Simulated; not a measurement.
**B on the Si site + 1 H (silicon host)**

All values below come from PBE, PAW (plane waves to 420 eV). Cell: 216 sites, 3×3×3 repeats of a cell of 8 atoms; final energies on a 2×2×2 shifted mesh. Sites at the start: the Si site; H antibonding at the dopant. Energies of charged states are corrected for periodic images (point charge plus alignment at distant sites). Dielectric constants: PBE linear response of the host. Host gap at this level: 0.61 eV. Finite-size and sampling errors can reach tenths of an eV here. PBE underestimates the host's gap, which shifts levels and can delocalise carriers. Spin–orbit coupling is left out. Each state is the lowest found from its start.

Formation energies E_f are given with the Fermi level at the valence-band maximum. Chemical conditions: host crystal and elements as references (Δμ(Si) = 0.00 eV, Δμ(B) = 0.00 eV, Δμ(H) = 0.00 eV; B taken from its element, since no compound that bounds it was computed at this level; H taken from its element, since no compound that bounds it was computed at this level; only phases computed here count, gases as isolated molecules at 0 K). Reference phases: B: alpha boron, H: H2 molecule in a box, Si: silicon.

The name describes the start; the neighbours show where the atoms ended.

Charges with a result: +1, 0. Others weren't obtained, and one of them could lie lower, also by skipping a charge.

```json
[
 {"charge": "+1†", "moment (μB)": "quenched", "point group": "–", "largest move off a lattice site (Å)": "0.32", "neighbours of the last H atom of the defect at the end (Å)": "B 1.34, Si 1.64, Si 2.70, Si 2.71, Si 2.71", "image correction with alignment (eV)": "0.03", "E_f, host crystal and elements as references (eV)": "–"},
 {"charge": "0", "moment (μB)": "not spin-polarised", "point group": "C3v", "largest move off a lattice site (Å)": "0.32", "neighbours of the last H atom of the defect at the end (Å)": "B 1.34, Si 1.64, Si 2.70, Si 2.70, Si 2.71", "image correction with alignment (eV)": "0.00", "E_f, host crystal and elements as references (eV)": "1.16"}
]
```

† Not settled in this cell, so no level is given: charge +1: a level filled in part, carriers not clearly localised, level within 0.1 eV of a band edge or past it.

Point groups are those of the whole cell at tolerances of 0.03 and 0.1 Å ("near" where only the looser one holds); none is given for unsettled states.

Starting moments that weren't kept: charge +1 began with 1 μB and ended with 0.0.
